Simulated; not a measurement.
## F on monolayer 1H MoS2, one in a 3x3 cell, started at the site 'top S'

Level of theory: r2SCAN, at the PBE geometry and the start's symmetry (plane waves to 500 eV, PAW).

Model: 28-atom slab, 2x2x1 mesh, Fermi-Dirac 0.01 eV, dipole correction, single point; on the structure that PBE left under its start's symmetry; spin-polarised, ending with about 1.0 μB a cell; orders that need a larger cell were not tried, no spin-orbit, no U, no dispersion correction. The program's check for a lower electronic state was not made.

```yaml
adsorption energy against ½ F2(g) at the same level: -0.43 eV
change_of_the_step_from_the_bottom_to_the_top_vacuum_level_against_the_clean_slab: 0.59 eV
height of the binding atom over the mean of the host atoms within 0.3 Å of the top one: 1.808 Å
magnetic_moment_of_the_cell: 1.00 μB
nearest_host_atoms_of_the_binding_atom: S at 1.85 Å, S at 3.65 Å, S at 3.65 Å
```

A negative adsorption energy means that the adsorbate is more stable on the surface than in its reference.
